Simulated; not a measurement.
The reference is LaLuO3 in the cubic perovskite structure (space group Pm-3m, No. 221; a = 4.1928 Å; a hypothetical phase, not in the database extracts checked). Axes: x, y, z lie along the cube axes.

Now apply this change: strain tensor (xx, yy, zz, yz, xz, xy) = (−0.05, −0.23, +0.52, −1.65, −0.41, −0.39) %, atoms relaxed at fixed cell.

Levels (PAW): PBEsol (420 eV, no SOC); PBEsol+SOC (420 eV, with spin-orbit coupling).

The geometry is relaxed with PBEsol.

PBEsol pressure: -3.0 kbar
PBEsol lowest conduction level above the VBM at special points: Γ 1.33 eV; X 1.49 eV; Y 1.50 eV; Z 1.50 eV
PBEsol width of the top valence band: 1.32 eV
PBEsol hole mass: 2.3 mₑ along x, 0.41 mₑ along y, 1.4 mₑ along z (at Γ)

With PBEsol+SOC at the same geometry, the pressure falls by 2.6 kbar, becoming more negative (-3.0 kbar → -5.6 kbar); the lowest conduction level above the VBM at special points changes from Γ 1.33 eV; X 1.49 eV; Y 1.50 eV; Z 1.50 eV to Γ 1.12 eV; X 1.25 eV; Y 1.26 eV; Z 1.27 eV; the width of the top valence band shrinks by 0.304 eV to 1.01 eV; the hole mass changes from 2.3 mₑ along x, 0.41 mₑ along y, 1.4 mₑ along z (at Γ) to 1.4 mₑ along x, 0.70 mₑ along y, 1.8 mₑ along z (at Γ).

Single points use the geometry relaxed with PBEsol. Differences between runs with and without spin-orbit coupling are approximate. The levels and masses belong to the bands next to the band gap. Effective masses come from finite differences of ±0.01 Å⁻¹. No phonon test of stability was made. Many cubic perovskites are stable only at high temperature; tilts and polar distortions were not tested. k-point labels follow each cell's own Brillouin zone.
